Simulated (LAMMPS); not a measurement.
Impacts with the tilt varied (azimuth 22°, or 0° at normal incidence); first case: 40 independent impacts of a 50 eV C atom on a fresh (001) slab of Si (diamond structure) at 300 K, 0° from the normal (azimuth 0°), each followed for 4.6 ps in a slab 28 Å deep.

All values are model results, not measurements: classical MD, pair style tersoff/zbl, file SiC.tersoff.zbl; code LAMMPS.

| tilt (°) | sputter yield | vacant sites below 4 Å | mean depth of stopped ions | reflected |
|---|---|---|---|---|
| 0 | 0.03 ± 0.02 atoms/ion | 0.28 ± 0.09 | 3.6 ± 0.8 Å | 4 of 40 |
| 7 | 0.03 ± 0.02 atoms/ion | 0.20 ± 0.06 | 3.9 ± 0.8 Å | 9 of 40 |
| 45 | 0.12 ± 0.06 atoms/ion | 0.10 ± 0.05 | 8 ± 1 Å | 5 of 40 |
| 65 | 0.20 ± 0.08 atoms/ion | 0.07 ± 0.04 | 3 ± 1 Å | 22 of 40 |

Caution: no electronic stopping, which lengthens ranges.

Caution (2 of the 4 rows): some ions came near the held bottom, so the tail is cut.

Caution: depths under zero lie above the old surface, the extra atoms can include the ion, and sites are counted after a short relaxation.

Caution: the (001) face starts bulk-cut, without dimer rows.

Uncertainties are statistical and leave out the potential's own error.
